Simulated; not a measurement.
Starting geometry of a relaxation of a model of amorphous Si24O45N2, as a machine-learned potential (CHGNet) left it. It is a model cell: composition and starting density were chosen by hand, and all elements were melted together.

```
N2O45Si24
1.0
   10.23401     0.00000     0.00000
    0.00000    10.23401     0.00000
    0.00000     0.00000    10.23401
Si O N
24 45 2
Direct
  0.75475   0.80258   0.71225
  0.27850   0.71848   0.93188
  0.46831   0.51265   0.96077
  0.14548   0.04433   0.56359
  0.86998   0.55769   0.77709
  0.91677   0.33263   0.98937
  0.80129   0.04506   0.91394
  0.29919   0.83688   0.64936
  0.11405   0.43862   0.67477
  0.43319   0.76676   0.37928
  0.33436   0.93187   0.13196
  0.51320   0.12054   0.99893
  0.86686   0.95804   0.19187
  0.18568   0.44558   0.95941
  0.12611   0.07371   0.26513
  0.63438   0.36268   0.14932
  0.39703   0.12227   0.71678
  0.59772   0.56341   0.68813
  0.37951   0.39957   0.56662
  0.70512   0.07755   0.64690
  0.91831   0.22844   0.55491
  0.88560   0.23259   0.26204
  0.50618   0.48199   0.38623
  0.72222   0.87434   0.43607
  0.04123   0.20983   0.23866
  0.61065   0.72436   0.71384
  0.15494   0.88933   0.60010
  0.38715   0.37430   0.40416
  0.84709   0.71320   0.80954
  0.54673   0.23728   0.11113
  0.81565   0.33548   0.13747
  0.57273   0.83538   0.40696
  0.24505   0.06155   0.16213
  0.01110   0.55661   0.70468
  0.16453   0.38393   0.81500
  0.23281   0.12516   0.66721
  0.02124   0.95632   0.23201
  0.79525   0.85793   0.29328
  0.40950   0.14607   0.88193
  0.65841   0.10181   0.94211
  0.35533   0.76140   0.51796
  0.80353   0.10282   0.22623
  0.86449   0.45531   0.90374
  0.79344   0.21299   0.65208
  0.24136   0.47966   0.59037
  0.79389   0.79091   0.55450
  0.34056   0.41968   0.99957
  0.72200   0.02257   0.49594
  0.02764   0.33200   0.59763
  0.35493   0.84415   0.26349
  0.84799   0.94345   0.03183
  0.39967   0.28248   0.66469
  0.25658   0.84978   0.01845
  0.51927   0.49739   0.81159
  0.06408   0.37307   0.04096
  0.18934   0.06868   0.40998
  0.46350   0.61991   0.31975
  0.99064   0.08616   0.55788
  0.62482   0.41128   0.30027
  0.74971   0.50987   0.68400
  0.89656   0.18399   0.93053
  0.27645   0.73821   0.77408
  0.55739   0.11471   0.67097
  0.86367   0.28033   0.41010
  0.16769   0.60528   0.96627
  0.39252   0.95349   0.69943
  0.59677   0.48201   0.05315
  0.42174   0.66324   0.98104
  0.47420   0.99001   0.08238
  0.77481   0.96589   0.76186
  0.51926   0.50385   0.55393
```

The numbers are results of PBE, scalar-relativistic without spin-orbit coupling (plane waves to 420 eV, PAW), not measurements. Sampling: the zone centre alone; Fermi-Dirac width 0.02 eV; no spin polarisation. The cell is held.

Bonds are counted up to Si-Si 2.60 Å, Si-O 2.04 Å, Si-N 2.18 Å, O-O 1.58 Å, O-N 1.64 Å, N-N 1.70 Å. Two cations that share two anions don't count as bonded, nor two that share one unless they lie closer than Si-Si 2.38 Å.

**Question.** What does the relaxation do?

**Answer.** The energy falls by 2 meV/atom in 9 steps, and the largest force component goes from 0.52 to 0.029 eV/Å. Self-consistency was reached. Stress components of up to 2.4 GPa stay. Mean coordination at one set of cut-offs (metal atoms count anions alone where O, N, F or Cl are present): Si 4.04 to 4.04, O 2.02 to 2.02, N 3.00 to 3.00.

**Question.** Which 6 atoms move most, and how (Å, apart from the cell's own change and a common shift)?

**Answer.** 
| atom | dx | dy | dz |
|---|---|---|---|
| O36 | 0.10 | 0.14 | -0.23 |
| O66 | -0.11 | 0.04 | 0.20 |
| O52 | 0.12 | 0.09 | 0.13 |
| O32 | 0.06 | -0.15 | 0.07 |
| O56 | 0.00 | -0.11 | -0.10 |
| O49 | -0.08 | 0.11 | -0.04 |
